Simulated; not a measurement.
We look at the formation energy of MgS (zinc blende, F-43m) from the elements. Reaction: S (Fddd) + Mg (hcp) → MgS (zinc blende). Negative: the products are lower in energy. The value is per atom of the solid.

MgS (zinc blende, F-43m), 2 atoms in the cell, k-point mesh 10×10×10 on the run's own vectors.
```cif
data_Mg4S4
_chemical_formula_sum 'Mg4 S4'
_space_group_name_H-M_alt 'F-43m'
_space_group_IT_number 216
_space_group_name_Hall 'F -4 2 3'
_cell_length_a 5.62628
_cell_length_b 5.62628
_cell_length_c 5.62628
_cell_angle_alpha 90.000
_cell_angle_beta 90.000
_cell_angle_gamma 90.000
loop_
_atom_site_label
_atom_site_type_symbol
_atom_site_symmetry_multiplicity
_atom_site_Wyckoff_symbol
_atom_site_fract_x
_atom_site_fract_y
_atom_site_fract_z
_atom_site_occupancy
Mg1 Mg 4 a 0.00000 0.00000 0.00000 1
S1 S 4 c 0.25000 0.25000 0.25000 1
```
(The calculation used a cell of 2 atoms; values per cell refer to that cell.)

S (Fddd), 32 atoms in the cell, k-point mesh 4×4×4 on the run's own vectors. Conventional cell: a = 10.3249 Å, b = 12.6972 Å, c = 24.3792 Å, α = 90.00°, β = 90.00°, γ = 90.00°.

Mg (hcp, P6₃/mmc), 2 atoms in the cell, k-point mesh 24×24×12 on the run's own vectors. Conventional cell: a = 3.1367 Å, b = 3.1367 Å, c = 5.1006 Å, α = 90.00°, β = 90.00°, γ = 120.00°.

All numbers come from an electronic-structure code, plane waves with PAW, its PAW set soft_1, cutoff 500 eV. The structures are at rest with PBE+D3(BJ); other levels are single points on them. Neutral cells; Fermi-Dirac smearing of at most 0.10 eV in the solids, energies taken to zero width. The lattices are those relaxed with PBE+D3(BJ), so at other levels the solids can be strained, which adds to the spread. Larger cells are relaxed from a start prepared with the learned potential CHGNet, on a coarser mesh till forces fall under 0.03 eV/Å, which some starts already meet. A dispersion term (D3(BJ), or D4 for r2SCAN) was computed beside these levels and is taken off wherever the name lacks it. Space groups of crystals are read within 0.01 Å. Nuclei at rest; no vibrational terms. The structures are the rest points that the relaxations reached, not proven lowest.

Q: Predict the value from r2SCAN.

A: -1.65 eV/atom, for S (Fddd) + Mg (hcp) → MgS (zinc blende).

Q: What do the other levels give, and how wide is the spread?

A: 
| Level | value (eV/atom) | less r2SCAN |
|---|---|---|
| r2SCAN+D4 | -1.67 | -0.02 |

The levels shown span 0.02 eV/atom, from r2SCAN+D4 (-1.67) to r2SCAN (-1.65).
